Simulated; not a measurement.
Sr on the 1x1 (111) surface of rock-salt TiN (cut with top plane N), one in a 2x2 cell, started at the site 'top N'

Host crystal: rock-salt TiN, a metal or without a clear band gap (PBE).

All values below come from PBE (plane waves to 420 eV, PAW).

Set-up: 29 atoms, 6.9 Å thick at the start under the adsorbate (thin: gaps and levels are the slab's own); mesh 5x5x1; 0.1 eV smearing; dipole correction on; 12 atoms held, the rest relaxed; start symmetry kept, larger cells not searched; no spin, no spin-orbit, no U, no dispersion correction. At the end it is bonded to N + 3 Ti. In PBE it is, or lies within 0.03 eV of, the lowest of the starts that converged.

adsorption energy against an atom of fcc Sr: -1.59 eV
work function of the top face: 2.73 eV
change of the step from the bottom to the top vacuum level, against the clean slab: -3.92 eV
energy released by relaxation: 1.00 eV
height of the binding atom over the mean of the host atoms within 0.3 Å of the top one: 2.159 Å
nearest host atoms of the binding atom: N at 2.21 Å, Ti at 3.54 Å, Ti at 3.54 Å
largest move of a host atom: 0.09 Å
cost: around 6 core-minutes (rough)

A negative adsorption energy means that the adsorbate is more stable on the surface than in its reference.
